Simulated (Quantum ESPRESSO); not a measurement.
Quantum ESPRESSO 7.5, DFT, PBE, plane waves, PseudoDojo 0.5 standard norm-conserving PBE (local tails restored to the Coulomb form): MoS2 sheet, 1x1, atoms displaced, 3 atoms. Basis and mesh were picked for this test and aren't claimed converged.

```yaml
cell: 3.16, 3.16, 17.13 Å; 90, 90, 120°
distance_to_the_nearest_atom: 2.29 to 2.46 Å
task: scf
k mesh: 8×8×1
ecutwfc: 80 Ry
ecutrho: 320 Ry
occupations: fixed
conv_thr: 3e-09 Ry
tprnfor: true
tstress: false
k-point pools (-nk): 8
mixing_mode: plain (default)
mixing_beta: 0.7 (default)
mixing_ndim: 8 (default)
k-points computed: 34
bands: 13
electrons: 26
G-vectors of the density: 96413
FFT grid: 36×36×192
```

Settings of this run: diago_david_ndim = 2, diagonalization = rmm-davidson, diago_rmm_ndim = 2, diago_rmm_conv = false, diago_full_acc = false, diago_cg_maxiter = 20; 8 ranks.

| SCF iteration | band solver's avg # of iterations (first pass) | estimated scf accuracy (Ry) |
|---|---|---|
| 1 | 2.1 | 0.45074926 |
| 2 | 6.8 | 5.37579312 |
| 3 | 3.1 | 1.48756062 |
| 4 | 3.0 | 0.03594725 |
| 5 | 7.0 | 2.22579632 |
| 6 | 3.1 | 1.60790099 |
| 7 | 3.2 | 0.93890866 |
| 8 | 3.1 | 0.48146677 |
| 9 | 3.4 | 0.10202732 |
| 10 | 9.7 | 1.90758180 |
| 11 | 2.5 | 1.88543835 |
| 12 | 2.6 | 1.71542254 |
| 13 | 2.5 | 1.85443842 |
| 14 | 3.1 | 2.73079220 |
| … | … | … |
| 51 | 3.5 | 0.05739205 |
| 52 | 3.5 | 0.75096896 |
| 53 | 3.5 | 0.32699251 |
| 54 | 3.2 | 0.48089052 |
| 55 | 6.6 | 0.95488677 |
| 56 | 2.5 | 0.97346539 |
| 57 | 3.5 | 0.33819640 |
| 58 | 3.5 | 0.04581892 |
| … | … | … |
| 93 | 3.4 | 0.02359975 |
| 94 | 3.1 | 0.00431910 |
| 95 | 7.3 | 0.01257470 |
| 96 | 2.8 | 0.01593936 |
| 97 | 3.0 | 0.02295994 |
| 98 | 2.6 | 0.02259175 |
| 99 | 3.1 | 0.01254415 |
| 100 | 5.9 | 0.00002535 |

It was not converged after the 100 iterations allowed.

What should be changed so that self-consistency is reached?

One answer among several that fit: diago_rmm_ndim = 6 (30 SCF iterations), all else kept. The other changes of this size gave: diago_rmm_ndim = 4 (default) (56). With more settings changed, the fewest of all runs of this system: diagonalization = paro, diago_rmm_ndim = 4 (default) (10). Counts are of single runs.
